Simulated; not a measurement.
# A computed series for InP: thickness series

The parent structure is InP in the wurtzite structure (space group P6_3mc, No. 186; a model cell, its experimental status unchecked).

```
CELL_PARAMETERS angstrom
      4.20697     0.00000     0.00000
     -2.10349     3.64334     0.00000
      0.00000     0.00000     6.90326
ATOMIC_POSITIONS crystal
  In 0.33333 0.66667 0.00003
  In 0.66667 0.33333 0.50003
  P  0.33333 0.66667 0.37477
  P  0.66667 0.33333 0.87477
```

Cartesian axes are those of the cell as printed.

Free-standing slabs (4 atom(s) a layer) normal to the y axis with 15 Å of vacuum; in-plane cell held at bulk.

Calculations: PBE/PAW, scalar-relativistic without spin-orbit coupling, earlier PAW set.

Notes on the quantities. excess energy per area of both faces: slab less bulk energy over the cell's area: twice a surface energy; layer's space group: with vacuum.

```tsv
change	band gap	change of the spacing d23 from its bulk value of 2.429 Å	change of the spacing d12 from its bulk value of 1.214 Å	excess energy per area of both faces	layer's space group
base	0.50 eV	–	–	–	–
1 layer	[?]	–	–	–	Pmn2_1 (No. 31)
2 layers	1.17 eV	[?]	-16.0 %	0.99 J/m²	Pmc2_1 (No. 26)
3 layers	[?]	+2.6 %	-15.7 %	1.02 J/m²	Pmn2_1 (No. 31)
4 layers	0.85 eV	[?]	-15.5 %	1.02 J/m²	Pmc2_1 (No. 26)
```

What belongs in the blanks?


- 1 layer, band gap: 1.69 eV
- 2 layers, change of the spacing d23 from its bulk value of 2.429 Å: +4.7 %
- 3 layers, band gap: 0.97 eV
- 4 layers, change of the spacing d23 from its bulk value of 2.429 Å: +2.4 %

Slab and bulk use different k-meshes, which limits the precision of the excess energy. Stability against distortions was not tested. This is not the structure that InP has at room temperature and ambient pressure.
